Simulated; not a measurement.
# How far PBE and r2SCAN part for NbP, tensor shear ε_xy = +3.80 %

Start from NbP (space group I4_1md, No. 109; a = 3.347 Å, c = 11.430 Å; relaxed with 0.1 eV smearing). Axes: x, y, z lie along a, b, c of the conventional cell.

(Cell as relaxed with PBE.)

Levels (PAW): PBE (420 eV, scalar-relativistic without spin-orbit coupling); r2SCAN (500 eV, scalar-relativistic without spin-orbit coupling).

Each level relaxes its own structure.

| base | PBE | r2SCAN |
|---|---|---|
| volume per atom | 16.00 Å³ | 15.97 Å³ |
| lattice parameter a | 6.325 bohr | 6.312 bohr |
| band gap | zero | zero |

Now apply this change: a pure shear with ε_xy = ε_yx = 0.0380; the atoms relax in the strained cell.

```tsv
quantity	PBE	r2SCAN
energy relative to the base (free energy F)	+52 meV/atom	(withheld)
pressure (mean of the normal stresses, compression positive)	1.6 GPa	(withheld)
band gap	zero	(withheld)
shortest interatomic distance	4.666 bohr	(withheld)
```

Question: What does r2SCAN give?

Answer: 
- energy relative to the base (free energy F), r2SCAN: +53 meV/atom
- pressure (mean of the normal stresses, compression positive), r2SCAN: 1.6 GPa
- band gap, r2SCAN: zero
- shortest interatomic distance, r2SCAN: 4.662 bohr

PBE's energy relative to the base lies 0.6 meV/atom below r2SCAN's; PBE's shortest interatomic distance lies 0.004 bohr above r2SCAN's (0.1 %); the two agree on the pressure and band gap. Neither level is exact; r2SCAN is the comparison here, not a measurement.

Stability against distortions was not tested. All final runs are without spin polarisation. The zero or small gap of NbP can change with the level of theory.
